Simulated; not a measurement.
Start of a relaxation of (GaAs)3/(InP)3 zinc blende (111) superlattice on InP:

```yaml
crystal:
  lattice:
    - [4.21436, 0.00000, 0.00000]
    - [-2.10718, 3.64974, 0.00000]
    - [0.00000, 0.00000, 20.02770]
  atoms:
    - { symbol: Ga, position: [0.00000, 0.00000, 0.00000] }
    - { symbol: As, position: [0.00000, 0.00000, 0.12114] }
    - { symbol: Ga, position: [0.33333, 0.66667, 0.16152] }
    - { symbol: As, position: [0.33333, 0.66667, 0.28266] }
    - { symbol: Ga, position: [0.66667, 0.33333, 0.32304] }
    - { symbol: As, position: [0.66667, 0.33333, 0.44418] }
    - { symbol: In, position: [0.00000, 0.00000, 0.48585] }
    - { symbol: P, position: [0.00000, 0.00000, 0.61471] }
    - { symbol: In, position: [0.33333, 0.66667, 0.65766] }
    - { symbol: P, position: [0.33333, 0.66667, 0.78652] }
    - { symbol: In, position: [0.66667, 0.33333, 0.82947] }
    - { symbol: P, position: [0.66667, 0.33333, 0.95833] }
```

Method: PBE (plane waves to 420 eV, PAW). No spin–orbit coupling. Its k-point mesh 9×9×2, Fermi–Dirac width 0.01 eV.

Held fixed: cell quantities a, b, angles; free forces relaxed under 0.02 eV/Å.

Problem. What does it relax into, and how much energy is released?

Solution. The energy falls by 0.140 eV, and the end has space group P3m1, which the start had and the run cannot lower.

```yaml
crystal:
  lattice:
    - [4.21436, 0.00000, 0.00000]
    - [-2.10718, 3.64974, 0.00000]
    - [0.00000, 0.00000, 20.16136]
  atoms:
    - { symbol: Ga, position: [0.00000, 0.00000, 0.99487] }
    - { symbol: As, position: [0.00000, 0.00000, 0.11853] }
    - { symbol: Ga, position: [0.33333, 0.66667, 0.15691] }
    - { symbol: As, position: [0.33333, 0.66667, 0.28058] }
    - { symbol: Ga, position: [0.66667, 0.33333, 0.31905] }
    - { symbol: As, position: [0.66667, 0.33333, 0.44213] }
    - { symbol: In, position: [0.00000, 0.00000, 0.49092] }
    - { symbol: P, position: [0.00000, 0.00000, 0.61849] }
    - { symbol: In, position: [0.33333, 0.66667, 0.66152] }
    - { symbol: P, position: [0.33333, 0.66667, 0.78928] }
    - { symbol: In, position: [0.66667, 0.33333, 0.83224] }
    - { symbol: P, position: [0.66667, 0.33333, 0.96058] }
```
